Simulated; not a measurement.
Structure of liquid or glassy (it is in mid-quench) Si14Sn10O38 (periodic cell): The frame is taken from the quench, at a set temperature of 1522 K (mean kinetic temperature of the ramp that ends there 1701 K), run with the CHGNet potential and a short-range wall. O atoms were pushed apart under 1.9 Å during the dynamics, to hinder bonds among them. The volume is set by the preparation, not predicted. It is a model cell: composition and starting density were chosen by hand, and all elements were melted together. The stretch lasted under a few ps.

```yaml
crystal:
  lattice:
    - [10.03109, 0.00000, 0.00000]
    - [0.00000, 10.03109, 0.00000]
    - [0.00000, 0.00000, 10.03109]
  atoms:
    - { symbol: Si, position: [0.93605, 0.31069, 0.79678] }
    - { symbol: Si, position: [0.05974, 0.11327, 0.98446] }
    - { symbol: Si, position: [0.90014, 0.14637, 0.27911] }
    - { symbol: Si, position: [0.69425, 0.98523, 0.18807] }
    - { symbol: Si, position: [0.18632, 0.85769, 0.53152] }
    - { symbol: Si, position: [0.04059, 0.56127, 0.92003] }
    - { symbol: Si, position: [0.38235, 0.84078, 0.86568] }
    - { symbol: Si, position: [0.36466, 0.12900, 0.94229] }
    - { symbol: Si, position: [0.45952, 0.14666, 0.23114] }
    - { symbol: Si, position: [0.26670, 0.55471, 0.39823] }
    - { symbol: Si, position: [0.58434, 0.66890, 0.77598] }
    - { symbol: Si, position: [0.07020, 0.84113, 0.84147] }
    - { symbol: Si, position: [0.58779, 0.72442, 0.05994] }
    - { symbol: Si, position: [0.05659, 0.57191, 0.25094] }
    - { symbol: Sn, position: [0.26524, 0.42330, 0.73458] }
    - { symbol: Sn, position: [0.51006, 0.83133, 0.49996] }
    - { symbol: Sn, position: [0.67724, 0.29606, 0.01915] }
    - { symbol: Sn, position: [0.20111, 0.97364, 0.28202] }
    - { symbol: Sn, position: [0.88960, 0.76268, 0.46891] }
    - { symbol: Sn, position: [0.37947, 0.43956, 0.08342] }
    - { symbol: Sn, position: [0.65356, 0.44211, 0.58898] }
    - { symbol: Sn, position: [0.62970, 0.12275, 0.72544] }
    - { symbol: Sn, position: [0.74226, 0.49213, 0.27406] }
    - { symbol: Sn, position: [0.01820, 0.31778, 0.48091] }
    - { symbol: O, position: [0.20334, 0.54646, 0.86656] }
    - { symbol: O, position: [0.03949, 0.13938, 0.13931] }
    - { symbol: O, position: [0.64680, 0.73742, 0.90709] }
    - { symbol: O, position: [0.42718, 0.69611, 0.77596] }
    - { symbol: O, position: [0.03224, 0.59362, 0.09640] }
    - { symbol: O, position: [0.05227, 0.31784, 0.69772] }
    - { symbol: O, position: [0.00115, 0.70283, 0.86300] }
    - { symbol: O, position: [0.25558, 0.99931, 0.50191] }
    - { symbol: O, position: [0.11366, 0.41467, 0.31205] }
    - { symbol: O, position: [0.56378, 0.02841, 0.28594] }
    - { symbol: O, position: [0.94286, 0.45484, 0.88922] }
    - { symbol: O, position: [0.65621, 0.82181, 0.18203] }
    - { symbol: O, position: [0.80649, 0.27258, 0.23200] }
    - { symbol: O, position: [0.21286, 0.82828, 0.92692] }
    - { symbol: O, position: [0.68392, 0.09809, 0.05915] }
    - { symbol: O, position: [0.53529, 0.29513, 0.20040] }
    - { symbol: O, position: [0.01155, 0.96818, 0.93039] }
    - { symbol: O, position: [0.57514, 0.49441, 0.76181] }
    - { symbol: O, position: [0.41075, 0.99235, 0.83595] }
    - { symbol: O, position: [0.65856, 0.72204, 0.62889] }
    - { symbol: O, position: [0.42625, 0.08091, 0.09310] }
    - { symbol: O, position: [0.26729, 0.72274, 0.52084] }
    - { symbol: O, position: [0.21641, 0.47184, 0.53550] }
    - { symbol: O, position: [0.80693, 0.24961, 0.73115] }
    - { symbol: O, position: [0.96871, 0.22453, 0.93660] }
    - { symbol: O, position: [0.33217, 0.17136, 0.30695] }
    - { symbol: O, position: [0.37771, 0.48751, 0.30206] }
    - { symbol: O, position: [0.18318, 0.65267, 0.31045] }
    - { symbol: O, position: [0.55002, 0.56700, 0.08080] }
    - { symbol: O, position: [0.08329, 0.87583, 0.68616] }
    - { symbol: O, position: [0.48614, 0.24282, 0.89090] }
    - { symbol: O, position: [0.98075, 0.12706, 0.42157] }
    - { symbol: O, position: [0.83040, 0.99953, 0.27440] }
    - { symbol: O, position: [0.44104, 0.81396, 0.03193] }
    - { symbol: O, position: [0.59620, 0.23351, 0.53893] }
    - { symbol: O, position: [0.06198, 0.83178, 0.43470] }
    - { symbol: O, position: [0.92202, 0.59506, 0.32176] }
    - { symbol: O, position: [0.20798, 0.12893, 0.93042] }
```

All values below come from PBE, scalar-relativistic without spin-orbit coupling (plane waves to 420 eV, PAW). Sampling: the zone centre alone; Fermi-Dirac width 0.1 eV; no spin polarisation.

Question: What static pressure (without the ions' kinetic part) does the frame have on this sampling and cutoff?

Answer: 2.09 GPa

Question: Predict the force on each atom.

Answer: 
```json
[
 {"atom": "Si1", "Fx": "-0.83", "Fy": "-0.50", "Fz": "4.48"},
 {"atom": "Si2", "Fx": "-0.65", "Fy": "-3.02", "Fz": "0.95"},
 {"atom": "Si3", "Fx": "2.08", "Fy": "0.93", "Fz": "-2.03"},
 {"atom": "Si4", "Fx": "-3.26", "Fy": "1.96", "Fz": "-1.62"},
 {"atom": "Si5", "Fx": "-1.87", "Fy": "1.12", "Fz": "3.91"},
 {"atom": "Si6", "Fx": "6.07", "Fy": "4.19", "Fz": "3.75"},
 {"atom": "Si7", "Fx": "-3.29", "Fy": "-3.69", "Fz": "6.07"},
 {"atom": "Si8", "Fx": "5.41", "Fy": "-1.37", "Fz": "0.51"},
 {"atom": "Si9", "Fx": "3.83", "Fy": "2.02", "Fz": "0.40"},
 {"atom": "Si10", "Fx": "0.66", "Fy": "-3.62", "Fz": "2.26"},
 {"atom": "Si11", "Fx": "2.20", "Fy": "-2.73", "Fz": "-2.64"},
 {"atom": "Si12", "Fx": "2.64", "Fy": "2.56", "Fz": "1.57"},
 {"atom": "Si13", "Fx": "-3.81", "Fy": "1.86", "Fz": "-0.12"},
 {"atom": "Si14", "Fx": "3.77", "Fy": "-4.29", "Fz": "-0.92"},
 {"atom": "Sn15", "Fx": "1.58", "Fy": "-2.65", "Fz": "-2.01"},
 {"atom": "Sn16", "Fx": "-0.10", "Fy": "0.05", "Fz": "0.09"},
 {"atom": "Sn17", "Fx": "-0.38", "Fy": "-0.22", "Fz": "1.03"},
 {"atom": "Sn18", "Fx": "1.05", "Fy": "2.44", "Fz": "-0.41"},
 {"atom": "Sn19", "Fx": "-2.28", "Fy": "-0.40", "Fz": "0.49"},
 {"atom": "Sn20", "Fx": "0.39", "Fy": "-0.04", "Fz": "2.50"},
 {"atom": "Sn21", "Fx": "0.36", "Fy": "-3.03", "Fz": "-2.18"},
 {"atom": "Sn22", "Fx": "-0.23", "Fy": "0.89", "Fz": "-1.92"},
 {"atom": "Sn23", "Fx": "-1.26", "Fy": "-1.68", "Fz": "0.19"},
 {"atom": "Sn24", "Fx": "-0.16", "Fy": "2.47", "Fz": "0.10"},
 {"atom": "O25", "Fx": "-3.58", "Fy": "1.18", "Fz": "2.57"},
 {"atom": "O26", "Fx": "-0.90", "Fy": "-1.15", "Fz": "4.67"},
 {"atom": "O27", "Fx": "1.84", "Fy": "-0.07", "Fz": "-0.07"},
 {"atom": "O28", "Fx": "-2.20", "Fy": "3.81", "Fz": "0.57"},
 {"atom": "O29", "Fx": "0.25", "Fy": "-0.71", "Fz": "-3.15"},
 {"atom": "O30", "Fx": "3.29", "Fy": "0.23", "Fz": "-1.76"},
 {"atom": "O31", "Fx": "-2.65", "Fy": "-0.06", "Fz": "-0.60"},
 {"atom": "O32", "Fx": "0.22", "Fy": "-1.28", "Fz": "-0.35"},
 {"atom": "O33", "Fx": "-0.91", "Fy": "2.12", "Fz": "-1.63"},
 {"atom": "O34", "Fx": "1.03", "Fy": "-0.03", "Fz": "0.51"},
 {"atom": "O35", "Fx": "-4.31", "Fy": "-3.94", "Fz": "-2.46"},
 {"atom": "O36", "Fx": "0.90", "Fy": "-1.41", "Fz": "-1.77"},
 {"atom": "O37", "Fx": "1.37", "Fy": "-0.28", "Fz": "1.15"},
 {"atom": "O38", "Fx": "2.86", "Fy": "0.05", "Fz": "-2.62"},
 {"atom": "O39", "Fx": "1.30", "Fy": "-3.65", "Fz": "1.42"},
 {"atom": "O40", "Fx": "-0.11", "Fy": "-0.02", "Fz": "-1.34"},
 {"atom": "O41", "Fx": "-1.02", "Fy": "-0.84", "Fz": "-0.57"},
 {"atom": "O42", "Fx": "0.50", "Fy": "2.40", "Fz": "1.09"},
 {"atom": "O43", "Fx": "-0.09", "Fy": "1.99", "Fz": "-0.55"},
 {"atom": "O44", "Fx": "-1.86", "Fy": "-0.05", "Fz": "1.86"},
 {"atom": "O45", "Fx": "-2.89", "Fy": "-0.61", "Fz": "-5.28"},
 {"atom": "O46", "Fx": "3.18", "Fy": "-1.04", "Fz": "0.36"},
 {"atom": "O47", "Fx": "0.26", "Fy": "0.83", "Fz": "-0.90"},
 {"atom": "O48", "Fx": "-1.39", "Fy": "0.78", "Fz": "-0.20"},
 {"atom": "O49", "Fx": "-2.47", "Fy": "2.90", "Fz": "-3.36"},
 {"atom": "O50", "Fx": "-4.21", "Fy": "-0.73", "Fz": "2.14"},
 {"atom": "O51", "Fx": "0.39", "Fy": "1.39", "Fz": "1.08"},
 {"atom": "O52", "Fx": "-1.83", "Fy": "2.37", "Fz": "-2.51"},
 {"atom": "O53", "Fx": "1.09", "Fy": "1.20", "Fz": "0.55"},
 {"atom": "O54", "Fx": "1.34", "Fy": "-0.31", "Fz": "-2.26"},
 {"atom": "O55", "Fx": "-1.90", "Fy": "-1.56", "Fz": "0.07"},
 {"atom": "O56", "Fx": "0.20", "Fy": "-0.03", "Fz": "-1.48"},
 {"atom": "O57", "Fx": "-0.11", "Fy": "-0.82", "Fz": "-0.47"},
 {"atom": "O58", "Fx": "1.30", "Fy": "-1.19", "Fz": "-1.84"},
 {"atom": "O59", "Fx": "0.45", "Fy": "1.12", "Fz": "2.44"},
 {"atom": "O60", "Fx": "0.20", "Fy": "1.16", "Fz": "-1.54"},
 {"atom": "O61", "Fx": "-2.82", "Fy": "1.83", "Fz": "2.20"},
 {"atom": "O62", "Fx": "1.35", "Fy": "1.17", "Fz": "-0.42"}
]
```
(forces in eV/Å)
